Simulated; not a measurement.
The parent structure is TiAl (space group P4/mmm, No. 123; a = 2.8241 Å, c = 4.0748 Å; relaxed with 0.1 eV smearing). Axes: x, y, z lie along a, b, c of the conventional cell.

All numbers come from PBE, no SOC.

Strains are applied to the cell and any free atomic positions relax.

One change was made to it. Results:

```tsv
quantity	base	after
pressure (mean of the normal stresses, compression positive)	0.0 GPa	0.0 GPa
energy relative to the base (free energy F)	0 meV/atom	+1.7 meV/atom
```

**Question.** Name the change that was made.
A) tensor shear ε_xz = +1.14 %
B) tensor shear ε_xz = +1.71 %
C) tensor shear ε_xz = +0.29 %
D) tensor shear ε_xz = +0.86 %
E) tensor shear ε_xz = +2.00 %

**Answer.** D, tensor shear ε_xz = +0.86 %. For comparison, the energy relative to the base in the other runs: tensor shear ε_xz = +0.29 % gives +0.2 meV/atom; tensor shear ε_xz = +2.00 % gives +9.0 meV/atom; tensor shear ε_xz = +1.14 % gives +2.9 meV/atom; tensor shear ε_xz = +1.71 % gives +6.6 meV/atom.

No phonon test of stability was made. The final runs are not spin-polarised.
